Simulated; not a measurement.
Start of a relaxation of (Sc,Y)Si alloy cell Sc7YSi8 (CrB type start), prepared with a machine-learned potential:

```xyz
16
Lattice="-2.0140 5.0325 -3.7189 2.0140 -5.0325 -3.7189 -6.0396 -5.0316 0.0000" Properties=species:S:1:pos:R:3 pbc="T T T"
Y     -0.0034    -3.5877    -4.6487
Sc    -2.0124     1.4534    -4.6487
Sc    -4.0400    -3.5798    -0.9297
Sc    -4.0093    -3.5738    -4.6487
Sc    -2.0479    -1.4603    -2.7868
Sc    -2.0479    -1.4603    -6.5106
Sc    -3.9922    -6.4559    -2.7618
Sc    -6.0061    -1.4234    -2.8166
Si     0.0011    -0.7573    -4.6487
Si     0.0069    -0.8089    -0.9297
Si    -2.0333    -5.8463    -4.6487
Si    -4.0164    -0.8129    -4.6487
Si    -2.0578    -4.2520    -2.7610
Si    -4.0718     0.7805    -2.8174
Si    -5.9931    -4.2338    -6.4933
Si    -5.9931    -4.2338    -2.8041
```

Computed with PBE (plane waves to 420 eV, PAW). No spin–orbit coupling. Its k-point mesh 5×5×4, Fermi–Dirac width 0.05 eV.

Held fixed: nothing of the cell; free forces relaxed under 0.03 eV/Å.

### Question
What does it relax into, and how much energy is released?

### Answer
The energy falls by 0.108 eV, and the end has space group Cm, which the start had and the run cannot lower.

```xyz
16
Lattice="-2.0182 5.0015 -3.6901 2.0182 -5.0015 -3.6901 -6.0535 -5.0010 0.0000" Properties=species:S:1:pos:R:3 pbc="T T T"
Y     -0.0047    -3.5797    -4.6126
Sc    -2.0163     1.3857    -4.6126
Sc    -4.0529    -3.6152    -0.9225
Sc    -4.0132    -3.6114    -4.6126
Sc    -2.0251    -1.3909    -2.7676
Sc    -2.0251    -1.3909    -6.4575
Sc    -4.0302    -6.3895    -2.7600
Sc    -6.0485    -1.3880    -2.7751
Si     0.0080    -0.7527    -4.6126
Si     0.0151    -0.8283    -0.9225
Si    -2.0396    -5.8242    -4.6126
Si    -4.0410    -0.8343    -4.6126
Si    -2.0530    -4.2083    -2.7343
Si    -4.0713     0.7932    -2.8007
Si    -6.0150    -4.1869    -6.4401
Si    -6.0150    -4.1869    -2.7850
```
